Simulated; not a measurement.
Terminations of the (111)A surface of zinc-blende InSb (In plane on top), measured from the surface '2x2 with 3 H on 4 top atoms'. Atoms come from or go to: Al: fcc Al, Cl: ½ Cl2(g), H: ½ H2(g), In: tetragonal indium, Mg: hcp Mg, N: ½ N2(g), O: ½ O2(g), Sb: rhombohedral Sb. ΔE is the energy of forming the row's surface from that one (negative: more stable at these reservoirs); the vacuum level's shift is aligned on the shared bottom. No zero-point or thermal terms. These are constructed structures in small cells; real faces may alloy, dewet or reconstruct in larger ones, and not all known structures of the face are among them. Slabs of about 16 Å with all that they carry, Fermi-Dirac smearing of 0.025 eV. Bottom of the slabs: H caps. Relaxed from the named starts with such symmetry as they have, on meshes of like density; energies extrapolated to zero smearing; no spin-orbit coupling, no U. Spin-polarised runs, if any, are marked in brackets, and their order is one that fits the cell; the others ran without spin. A dash marks a value that is undefined for that row (no clear gap, or no work function of a gapped slab) or was not read reliably on its mesh.

The numbers are results of PBE (plane waves to 420 eV, PAW), not measurements.

```json
[
 {"surface": "2x2 Al adatom at T4", "atoms added per 1x1": "+0.25 Al, -0.75 H", "ΔE per 1x1 (eV)": "(withheld)", "slab gap (eV)": "–", "shift of the vacuum level (eV)": "-0.76", "work function (eV)": "4.26"},
 {"surface": "2x2 with 3 OH on 4 top atoms", "atoms added per 1x1": "+0.75 O", "ΔE per 1x1 (eV)": "-1.91", "slab gap (eV)": "–", "shift of the vacuum level (eV)": "0.76", "work function (eV)": "–"},
 {"surface": "In trimer, 2x2 (2 In–In bonds formed; like top atoms buckled by 1.3 Å)", "atoms added per 1x1": "-0.75 H, +0.75 In", "ΔE per 1x1 (eV)": "0.27", "slab gap (eV)": "0.29", "shift of the vacuum level (eV)": "-1.06", "work function (eV)": "–"},
 {"surface": "2x2 Sb adatom at T4 (1 Sb–Sb bonds broke)", "atoms added per 1x1": "-0.75 H, +0.25 Sb", "ΔE per 1x1 (eV)": "0.08", "slab gap (eV)": "–", "shift of the vacuum level (eV)": "-0.54", "work function (eV)": "4.46"},
 {"surface": "2x2 O adatom at T4 (1 In–In, 2 In–O bonds formed; 2 In–Sb bonds broke) [spin start, no net moment]", "atoms added per 1x1": "-0.75 H, +0.25 O", "ΔE per 1x1 (eV)": "-0.39", "slab gap (eV)": "–", "shift of the vacuum level (eV)": "-1.15", "work function (eV)": "–"},
 {"surface": "2x2 with 1 H on 4 top atoms", "atoms added per 1x1": "-0.5 H", "ΔE per 1x1 (eV)": "0.13", "slab gap (eV)": "–", "shift of the vacuum level (eV)": "-0.80", "work function (eV)": "3.95"},
 {"surface": "NH2 on every top atom [spin start, no net moment]", "atoms added per 1x1": "+1.25 H, +1 N", "ΔE per 1x1 (eV)": "-0.63", "slab gap (eV)": "–", "shift of the vacuum level (eV)": "0.17", "work function (eV)": "5.30"},
 {"surface": "2x2 O adatom at H3 (3 In–O bonds formed) [spin start, no net moment]", "atoms added per 1x1": "-0.75 H, +0.25 O", "ΔE per 1x1 (eV)": "-0.28", "slab gap (eV)": "–", "shift of the vacuum level (eV)": "-1.18", "work function (eV)": "3.63"},
 {"surface": "H on every top atom [spin start, no net moment]", "atoms added per 1x1": "+0.25 H", "ΔE per 1x1 (eV)": "(withheld)", "slab gap (eV)": "–", "shift of the vacuum level (eV)": "0.55", "work function (eV)": "5.72"},
 {"surface": "2x2 Mg adatom at T4 [spin, 0.8 μB a cell]", "atoms added per 1x1": "-0.75 H, +0.25 Mg", "ΔE per 1x1 (eV)": "0.19", "slab gap (eV)": "–", "shift of the vacuum level (eV)": "-1.12", "work function (eV)": "3.83"},
 {"surface": "2x2 Sb adatom at T1", "atoms added per 1x1": "-0.75 H, +0.25 Sb", "ΔE per 1x1 (eV)": "0.49", "slab gap (eV)": "–", "shift of the vacuum level (eV)": "0.11", "work function (eV)": "4.68"},
 {"surface": "Cl on every top atom [spin start, no net moment]", "atoms added per 1x1": "+1 Cl, -0.75 H", "ΔE per 1x1 (eV)": "-1.66", "slab gap (eV)": "–", "shift of the vacuum level (eV)": "2.24", "work function (eV)": "7.36"}
]
```

**Question.** Complete the blanks.

**Answer.** 
- 2x2 Al adatom at T4, ΔE per 1x1 (eV): 0.24
- H on every top atom [spin start, no net moment], ΔE per 1x1 (eV): 0.15
